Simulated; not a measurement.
A structure of Be 5H (hccch) (a stacking that need not occur in nature) off equilibrium:

```xyz
5
Lattice="2.2337 0.0000 0.0000 -1.1169 1.9345 0.0000 0.0000 0.0000 9.1191" Properties=species:S:1:pos:R:3 pbc="T T T"
Be     0.0000     0.0000     0.0000
Be     0.0000     2.5793     1.8238
Be     0.0000     1.2896     3.6477
Be     0.0000     0.0000     5.4715
Be     0.0000     2.5793     7.2953
```

Method: PBE (plane waves to 420 eV, PAW). Scalar-relativistic, without spin–orbit coupling. Its k-point mesh 27×27×10, Fermi–Dirac width 0.1 eV.

Task: What forces act on the atoms (eV/Å, in the order given), and what is the pressure?

Result: 
```
atom     Fx     Fy      Fz
----  -----  -----  ------
Be1   0.000  0.000  -0.129
Be2   0.000  0.000  -0.126
Be3   0.000  0.000   0.000
Be4   0.000  0.000   0.126
Be5   0.000  0.000   0.129
```

Pressure: -0.05 GPa.
